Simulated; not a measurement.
Data:

```
CELL_PARAMETERS angstrom
      2.63609     0.00000     0.00000
     -0.87870     2.48533     0.00000
      0.87870     1.24266     2.31301
ATOMIC_POSITIONS crystal
  Mo 0.00000 0.00000 0.00000
```

No spin polarisation.

All numbers come from plane-wave PAW DFT at the PBE level (unnamed code 420 eV), no SOC, earlier PAW set. Γ-centred 29×29×29 mesh, Fermi–Dirac width 0.1 eV.

### Question
Estimate the mean in-plane stress (compression positive).

### Answer
+19.0 GPa.

### Question
What band gap does the calculation give?

### Answer
Zero.

The cells carry an imposed strain or load. No phonon test of stability was made. The final runs are not spin-polarised. The cell was made from Mo in the bcc (W type) structure (space group Im-3m, No. 229) by this change: biaxial strain −3.71 %, plane normal [110], relaxed out of plane.
